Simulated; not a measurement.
Predicting a run: rocksalt TlBr (Fm-3m), hydrostatic pressure (both signs)

Cell and atoms relaxed with PBEsol to each stress σ (compression positive); gaps by PBEsol with spin-orbit coupling, rigid bands (plane waves, PAW). Unloaded cell: a = 4.6386 Å, b = 4.6386 Å, c = 4.6386 Å, α = 60.00°, β = 60.00°, γ = 60.00°.

| σ (GPa) | ln(V/V₀) (%) | gap (eV) |
|---|---|---|
| 0 | 0 | 1.600 |
| -2.00 | 13.51 | 2.047 |
| 5.00 | -15.98 | 0.858 |
| 10.00 | -25.33 | 0.316 |

Fit E_g = 1.600 eV + aσ + bσ² and ε = cσ + dσ² to the loaded rows by least squares.

a = -0.188 eV/GPa, b = 0.00607 eV/GPa²; c = -4.94 %/GPa, d = 0.248 %/GPa².

One run was withheld, at σ = 2.00 GPa. Predict its gap and its ln(V/V₀), then set them beside the run.

E_g = 1.600 + (-0.188)(2.00) + (0.00607)(2.00)² = 1.248 eV and ε = (-4.94)(2.00) + (0.248)(2.00)² = -8.89 %. The run gave 1.264 eV and -7.85 %, misses of 0.016 eV and 1.04 percentage points.

Gaps are resolved to about 0.01 eV; third decimals are kept for the arithmetic. Every relaxation keeps the rocksalt phase (space group Fm-3m under this load), so a transition, a distortion that breaks the symmetry or fracture can't show.

TlBr (Fm-3m) is not the form stable at room temperature and pressure; it is a metastable, high-pressure, high- or low-temperature or hypothetical form.
